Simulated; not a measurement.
Pressure series in BaH2

Base system: BaH₂ (space group P-3m1, No. 164; a = 3.8638 Å, c = 3.2393 Å).

Cell and atoms are relaxed at each pressure.

The values are results of PBEsol-D3(BJ) (plane waves to 420 eV, PAW, spin-orbit coupling left out), not measurements.

Notes on the quantities. enthalpy: H = E + PV relative to the base's energy.

```tsv
variant	volume per atom	band gap	enthalpy
base	13.96 Å³	zero	–
P = −2 GPa	15.25 Å³	0.30 eV	-0.18 eV/atom
P = −1 GPa	14.50 Å³	0.06 eV	-0.09 eV/atom
P = 0.3 GPa	13.83 Å³	zero	+0.03 eV/atom
P = 0.7 GPa	13.66 Å³	zero	+0.06 eV/atom
P = 1.5 GPa	13.36 Å³	zero	+0.13 eV/atom
P = 3 GPa	12.84 Å³	zero	+0.25 eV/atom
P = 5 GPa	12.34 Å³	zero	+0.41 eV/atom
P = 7.5 GPa	11.88 Å³	zero	+0.60 eV/atom
P = 10 GPa	11.48 Å³	zero	+0.78 eV/atom
```

Each relaxation kept at least the symmetry of its starting cell; stability was not tested. With rising pressure the H atoms move steadily towards the plane midway between the Ba layers. They reach it between P = 3 GPa and P = 5 GPa, where the symmetry rises from P-3m1 to P6/mmm. The base is a generated model structure; BaH2 need not exist in this form. Whether a small gap is open or closed can change with the level of theory.

The program is an electronic-structure code.
